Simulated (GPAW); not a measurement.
Band structure of Cr (P-1, 2 atoms in the cell).

```yaml
crystal:
  lattice:
    - [2.96890, 0.00000, 0.00000]
    - [0.00000, 2.96890, 0.00000]
    - [0.00000, 0.00000, 2.96890]
  atoms:
    - { symbol: Cr, position: [0.00575, 0.99602, 0.99737], spin: 3.0 }
    - { symbol: Cr, position: [0.49425, 0.50398, 0.50263], spin: 3.0 }
```
(The spins are starting values, not results.)

Computed with PBE, GPAW PAW datasets PBE (gpaw-data 1.0.1) (plane waves; GPAW 25.7.0).

Settings: spinpol = true; mode = pw; ecut = 800 eV; xc = PBE; kpts = 6 6 6; mesh shift (steps) = 0 0 0; occupations.name = methfessel-paxton; occupations.width = 0.1 eV; occupations.order = 0; nbands = -6; convergence.density = 1e-05 e/electron; convergence.energy = 1e-05 eV/electron; symmetry.symmorphic = false; symmetry.tolerance = 0.0005.

The starting cell comes from a database of computed structures (which also holds hypothetical and non-ambient phases and stackings), without a prior relaxation at this level. Its atoms were displaced at random from the sites of space group no. 229. The starting moments vanished: the run ended non-magnetic, which need not be the lowest state.

Levels in eV from the Fermi level, bands 3 to 10 of the first spin channel:
| point | 3 | 4 | 5 | 6 | 7 | 8 | 9 | 10 |
|---|---|---|---|---|---|---|---|---|
| Γ | -3.45 | -0.69 | -0.68 | -0.68 | 1.02 | 1.02 | 2.08 | 2.08 |
| X | -1.44 | -1.28 | -0.27 | -0.26 | -0.24 | -0.23 | 0.59 | 0.73 |
| M | -1.94 | -1.94 | 0.89 | 0.99 | 1.05 | 1.16 | 1.28 | 1.29 |
| R | -1.91 | -1.89 | -1.88 | -1.86 | 1.33 | 1.33 | 1.33 | 1.33 |

Bands cross the Fermi level along this path, so the cell is metallic at this level.

The net moment of the cell came out as 0.00 μB.
